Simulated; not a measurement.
Consider the following.

```
CELL_PARAMETERS angstrom
      0.00000     2.86650     2.82350
      2.86650     0.00000     2.82350
      2.86650     2.86650     0.00000
ATOMIC_POSITIONS crystal
  Zn 0.00000 0.00000 0.00000
  Se 0.25000 0.25000 0.25000
```

No spin polarisation.

Computed with PBE, spin-orbit coupling left out. Settings: 10×10×10 k-points, 0.05 eV Fermi–Dirac smearing.

Predict the valence-band top at Γ, band gap and gap character.

The valence-band top at Γ (three highest levels, from the VBM) comes out as 0.00, -0.05, -0.05 eV and the band gap is 1.18 eV. The gap character is direct at Γ.

The cells carry an imposed strain or load. No phonon test of stability was made. The cell was made from ZnSe in the zinc blende structure (space group F-43m, No. 216) by this change: uniaxial strain ε_zz = −1.50 %.
